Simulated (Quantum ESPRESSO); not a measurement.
A user runs Quantum ESPRESSO on Y₂AlN₃ (Cmc2_1, 12 atoms in the cell) and asks whether the run is sound. The aim is a self-consistent single point with DFT, PBEsol, plane waves, PseudoDojo standard norm-conserving (PBESOL) pseudopotentials.

Cell that was meant: a = 6.4369 Å, b = 6.4369 Å, c = 5.1382 Å, α = 90.00°, β = 90.00°, γ = 58.36°.

Part of the input:

```fortran
/
&SYSTEM
 ibrav = 0
 nat = 11
 ntyp = 3
 ecutwfc = 85
 occupations = 'smearing'
```

Log, with long lists cut:

```
     Message from routine setup:
     using ibrav=0 with symmetry is DISCOURAGED, use correct ibrav instead
     G-vector sticks info
   [... lines left out ...]
        k(    7) = (  -0.5726658   0.0000000   0.2087938), wk =   0.1481481
        k(    8) = (  -0.5726658   0.0000000  -0.6263814), wk =   0.0740741
        k(    9) = (   0.1908886  -0.6837271  -0.2087938), wk =   0.2962963
        k(   10) = (   0.0000000  -0.3418635  -0.2087938), wk =   0.1481481

     Dense  grid:   129505 G-vectors     FFT dimensions: (  72,  72,  60)

     Initial potential from superposition of free atoms

     starting charge      74.9788, renormalised to      75.0000
     Self-consistent Calculation

     iteration #  1     ecut=    85.00 Ry     beta= 0.30

     total energy              =    -439.14682052 Ry
     estimated scf accuracy    <       4.25794421 Ry

     iteration #  2     ecut=    85.00 Ry     beta= 0.30

     total energy              =    -439.94318654 Ry
     estimated scf accuracy    <       0.12398713 Ry

     iteration #  3     ecut=    85.00 Ry     beta= 0.30

     total energy              =    -439.95483367 Ry
     estimated scf accuracy    <       0.08102272 Ry

   [... 12 blocks of this kind left out ...]

     iteration # 16     ecut=    85.00 Ry     beta= 0.30

     total energy              =    -439.96585502 Ry
     estimated scf accuracy    <          1.4E-11 Ry

     iteration # 17     ecut=    85.00 Ry     beta= 0.30
     End of self-consistent calculation

     the Fermi energy is    10.4960 ev

!    total energy              =    -439.96585502 Ry
     estimated scf accuracy    <          1.0E-12 Ry
     smearing contrib. (-TS)   =      -0.00019148 Ry
     internal energy E=F+TS    =    -439.96566354 Ry

     convergence has been achieved in  17 iterations

     Forces acting on atoms (cartesian axes, Ry/au):

     atom    1 type  1   force =    -0.00215185   -0.00286737   -0.00871053
     atom    2 type  1   force =    -0.00468003    0.00498527   -0.00217243
     atom    3 type  1   force =     0.00215185   -0.00286737   -0.00871053
     atom    4 type  1   force =     0.00468003    0.00498527   -0.00217243
   [... lines left out ...]

     Total force =     0.042256     Total SCF correction =     0.000001

          total   stress  (Ry/bohr**3)                   (kbar)     P=      -65.83
  -0.00038070   0.00000000   0.00000000          -56.00        0.00        0.00
   0.00000000  -0.00046038  -0.00005548            0.00      -67.72       -8.16
   0.00000000  -0.00005548  -0.00050139            0.00       -8.16      -73.76

   JOB DONE.
```

Question: Is anything amiss in this input, and did it matter?

Answer: The run is not sound. The fault is an atom count that does not match the list of atoms. The program trusts the stated count: too many runs off the end of the list, too few drops the last atoms, here with only a warning in the log. To fix it, make the count match the list. The run converged in 17 iterations without an error; against the sound input the pressure goes from -4.63 to -6.58 GPa, the largest force goes from 0.249 to 0.497 eV/Å and no clean gap remains on the mesh (the 75 electrons left are an odd number, which without spin polarisation must leave a level partly filled), against 2.49 eV before. The full log also holds: “Warning: card N     5.6201050000   -0.7616253645    4.3575622520 ignored”.

An input that runs soundly differs in these lines (not the only fix; some lines may just follow from the change or write a value another way):
```diff
- nat = 11
+ nat = 12
```

With that input, the run converged in 19 iterations: free energy E − TS -6271.1223 eV; top of the valence band (on the code's own zero) 8.56 eV; gap on the k-point mesh 2.49 eV; pressure -4.63 GPa; largest force (vector length) 0.249 eV/Å (DFT, PBEsol, plane waves, PseudoDojo standard norm-conserving (PBESOL) pseudopotentials).

On the sound input: the starting cell comes from a database of computed structures (which also holds hypothetical and non-ambient phases and stackings), without a prior relaxation at this level. With a pressure of about -5 GPa the cell is away from its equilibrium volume at this level. The shifted mesh does not hold Γ, so a gap read on it misses any band edge there.
